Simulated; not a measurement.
We look at the energy of configuration A over configuration B. The value is E(A) − E(B).

Cell A: a supercell of 72 sites of SiC (4H, P6₃mc) with Ge on a Si site (4 C at 1.96 Å); spin state with PBE: run without spin, k-point mesh 3×3×2.
```xyz
72
Lattice="9.2824 0.0000 0.0000 -4.6412 8.0388 0.0000 0.0000 0.0000 10.1293" Properties=species:S:1:pos:R:3 pbc="T T T"
Si     1.5468     0.8933     9.4991
Si    -0.0004     1.7866     4.4379
Si     0.0068     0.0076     6.9695
Si     0.0014     0.0036     1.9028
C      1.5474     0.8930     7.5948
C     -0.0008     1.7868     2.5350
C     -0.0012    -0.0011     5.0699
C      0.0017     0.0041     0.0096
Si     0.0005     3.5731     9.5027
Si    -1.5471     4.4656     4.4379
Si    -1.5471     2.6796     6.9713
Si    -1.5471     2.6796     1.9054
C      0.0013     3.5735     7.5972
C     -1.5471     4.4651     2.5350
C     -1.5471     2.6796     5.0733
C     -1.5471     2.6796     0.0073
Si    -1.5471     6.2521     9.4991
Si    -3.0940     7.1457     4.4354
Si    -3.0841     5.3612     6.9695
Si    -3.0903     5.3585     1.9028
C     -1.5471     6.2528     7.5948
C     -3.0944     7.1454     2.5308
C     -3.0957     5.3587     5.0699
C     -3.0897     5.3586     0.0096
Si     4.6414     0.8933     9.4991
Si     3.0941     1.7862     4.4354
Si     3.0941     0.0000     6.9674
Si     3.0941     0.0000     1.9032
C      4.6408     0.8930     7.5948
C      3.0941     1.7867     2.5308
C      3.0941     0.0000     5.0701
C      3.0941     0.0000     0.0041
Si     3.0941     3.5620     9.5103
Si     1.5411     4.4625     4.4169
Si     1.5438     2.6699     6.9695
Si     1.5446     2.6766     1.9028
C      3.0941     3.5108     7.6181
C      1.5430     4.4637     2.5181
C      1.5475     2.6812     5.0699
C      1.5444     2.6761     0.0096
Si     1.5377     6.2577     9.5103
Si    -0.0001     7.1457     4.4354
Si    -0.0100     5.3612     6.9695
Si    -0.0038     5.3585     1.9028
C      1.4934     6.2834     7.6181
C      0.0003     7.1454     2.5308
C      0.0016     5.3587     5.0699
C     -0.0044     5.3586     0.0096
Si     7.7353     0.8926     9.5027
Si     6.1886     1.7866     4.4379
Si     6.1815     0.0076     6.9695
Si     6.1869     0.0036     1.9028
C      7.7353     0.8917     7.5972
C      6.1890     1.7868     2.5350
C      6.1894    -0.0011     5.0699
C      6.1865     0.0041     0.0096
Si     6.1878     3.5731     9.5027
Si     4.6471     4.4625     4.4169
Si     4.6444     2.6699     6.9695
Si     4.6436     2.6766     1.9028
C      6.1870     3.5735     7.5972
C      4.6452     4.4637     2.5181
C      4.6408     2.6812     5.0699
C      4.6438     2.6761     0.0096
Si     4.6505     6.2577     9.5103
Si     3.0941     7.1525     4.4169
Ge     3.0941     5.3592     6.9597
Si     3.0941     5.3592     1.8968
C      4.6949     6.2834     7.6181
C      3.0941     7.1502     2.5181
C      3.0941     5.3592     4.9924
C      3.0941     5.3592    -0.0049
```

Cell B: a supercell of 72 sites of SiC (4H, P6₃mc) with Ge on a Si site (4 C at 1.96–1.98 Å); spin state with PBE: run without spin, k-point mesh 3×3×2.
```yaml
crystal:
  lattice:
    - [9.28236, 0.00000, 0.00000]
    - [-4.64118, 8.03876, 0.00000]
    - [0.00000, 0.00000, 10.12934]
  atoms:
    - { symbol: Si, position: [0.22190, 0.11046, 0.93790] }
    - { symbol: Si, position: [0.11021, 0.22090, 0.43805] }
    - { symbol: Si, position: [0.00006, 0.99994, 0.68799] }
    - { symbol: Si, position: [0.99998, 0.00002, 0.18808] }
    - { symbol: C, position: [0.22179, 0.11025, 0.75051] }
    - { symbol: C, position: [0.11129, 0.22233, 0.24990] }
    - { symbol: C, position: [0.00005, 0.99995, 0.50065] }
    - { symbol: C, position: [0.99996, 0.00004, 0.00085] }
    - { symbol: Si, position: [0.22204, 0.44435, 0.93751] }
    - { symbol: Si, position: [0.11021, 0.55598, 0.43805] }
    - { symbol: Si, position: [0.00002, 0.33334, 0.68776] }
    - { symbol: Si, position: [0.00005, 0.33336, 0.18793] }
    - { symbol: C, position: [0.22219, 0.44443, 0.74958] }
    - { symbol: C, position: [0.11129, 0.55562, 0.24990] }
    - { symbol: C, position: [0.00009, 0.33338, 0.50033] }
    - { symbol: C, position: [0.00004, 0.33335, 0.00053] }
    - { symbol: Si, position: [0.22190, 0.77810, 0.93790] }
    - { symbol: Si, position: [0.11111, 0.88889, 0.43797] }
    - { symbol: Si, position: [0.00006, 0.66680, 0.68799] }
    - { symbol: Si, position: [0.99998, 0.66662, 0.18808] }
    - { symbol: C, position: [0.22179, 0.77821, 0.75051] }
    - { symbol: C, position: [0.11111, 0.88889, 0.24993] }
    - { symbol: C, position: [0.00005, 0.66677, 0.50065] }
    - { symbol: C, position: [0.99996, 0.66659, 0.00085] }
    - { symbol: Si, position: [0.55552, 0.11109, 0.93790] }
    - { symbol: Si, position: [0.44402, 0.22090, 0.43805] }
    - { symbol: Si, position: [0.33320, 0.99994, 0.68799] }
    - { symbol: Si, position: [0.33338, 0.00002, 0.18808] }
    - { symbol: C, position: [0.55550, 0.11108, 0.74983] }
    - { symbol: C, position: [0.44438, 0.22233, 0.24990] }
    - { symbol: C, position: [0.33323, 0.99995, 0.50065] }
    - { symbol: C, position: [0.33341, 0.00004, 0.00085] }
    - { symbol: Si, position: [0.55565, 0.44435, 0.93751] }
    - { symbol: Ge, position: [0.44444, 0.55556, 0.43769] }
    - { symbol: Si, position: [0.33267, 0.33200, 0.68899] }
    - { symbol: Si, position: [0.33289, 0.33244, 0.18621] }
    - { symbol: C, position: [0.55557, 0.44443, 0.74958] }
    - { symbol: C, position: [0.44444, 0.55556, 0.24253] }
    - { symbol: C, position: [0.32936, 0.32538, 0.50293] }
    - { symbol: C, position: [0.33302, 0.33271, 0.99937] }
    - { symbol: Si, position: [0.55565, 0.77796, 0.93751] }
    - { symbol: Si, position: [0.44402, 0.88979, 0.43805] }
    - { symbol: Si, position: [0.33267, 0.66733, 0.68899] }
    - { symbol: Si, position: [0.33289, 0.66711, 0.18621] }
    - { symbol: C, position: [0.55557, 0.77781, 0.74958] }
    - { symbol: C, position: [0.44438, 0.88871, 0.24990] }
    - { symbol: C, position: [0.32936, 0.67064, 0.50293] }
    - { symbol: C, position: [0.33302, 0.66698, 0.99937] }
    - { symbol: Si, position: [0.88891, 0.11109, 0.93790] }
    - { symbol: Si, position: [0.77778, 0.22222, 0.43772] }
    - { symbol: Si, position: [0.66666, 0.99998, 0.68776] }
    - { symbol: Si, position: [0.66664, 0.99995, 0.18793] }
    - { symbol: C, position: [0.88892, 0.11108, 0.74983] }
    - { symbol: C, position: [0.77778, 0.22222, 0.24971] }
    - { symbol: C, position: [0.66662, 0.99991, 0.50033] }
    - { symbol: C, position: [0.66665, 0.99996, 0.00053] }
    - { symbol: Si, position: [0.88891, 0.44448, 0.93790] }
    - { symbol: Si, position: [0.77910, 0.55598, 0.43805] }
    - { symbol: Si, position: [0.66666, 0.33334, 0.68776] }
    - { symbol: Si, position: [0.66664, 0.33336, 0.18793] }
    - { symbol: C, position: [0.88892, 0.44450, 0.74983] }
    - { symbol: C, position: [0.77767, 0.55562, 0.24990] }
    - { symbol: C, position: [0.66662, 0.33338, 0.50033] }
    - { symbol: C, position: [0.66665, 0.33335, 0.00053] }
    - { symbol: Si, position: [0.88954, 0.77810, 0.93790] }
    - { symbol: Si, position: [0.77910, 0.88979, 0.43805] }
    - { symbol: Si, position: [0.66800, 0.66733, 0.68899] }
    - { symbol: Si, position: [0.66756, 0.66711, 0.18621] }
    - { symbol: C, position: [0.88975, 0.77821, 0.75051] }
    - { symbol: C, position: [0.77767, 0.88871, 0.24990] }
    - { symbol: C, position: [0.67462, 0.67064, 0.50293] }
    - { symbol: C, position: [0.66729, 0.66698, 0.99937] }
```

Plane-wave PAW calculations with the program, its default PAW set, cutoff 420 eV, 500 eV for r2SCAN. The structures are at rest with PBE, within the held lattices; other levels are single points on them. HSE06 runs on coarser k-point meshes, mended by the PBE difference between the two meshes. Neutral cells; Fermi-Dirac smearing of at most 0.05 eV in the solids, energies taken to zero width. The lattices are those relaxed with PBE, so at other levels the solids can be strained, which adds to the spread. Larger cells are relaxed from a start prepared with the learned potential CHGNet, on a coarser mesh till forces fall under 0.03 eV/Å, which some starts already meet. A dispersion term (D3(BJ), or D4 for r2SCAN) was computed beside these levels and is taken off wherever the name lacks it. The PAW files were made for PBE and serve at the other functionals too. Space groups of crystals are read within 0.01 Å. Nuclei at rest; no vibrational terms. The structures are the rest points that the relaxations reached, not proven lowest. Values are for these cell sizes. Cell A has symmetry P3m1 within 0.02 Å and got no random move, so less symmetric positions, which may lie lower, weren't tried. Cell B has symmetry P3m1 within 0.02 Å and got no random move, so less symmetric positions, which may lie lower, weren't tried.

Estimate the value that HSE06 returns for this input.

0.03 eV for A less B, too close to call.

List the value at the remaining levels and say how far they part.


```
Level   value (eV)  less HSE06
------  ----------  ----------
PBE           0.03        0.00
r2SCAN        0.03        0.00
```

The levels shown span only 0.00 eV, too little to tell them apart.
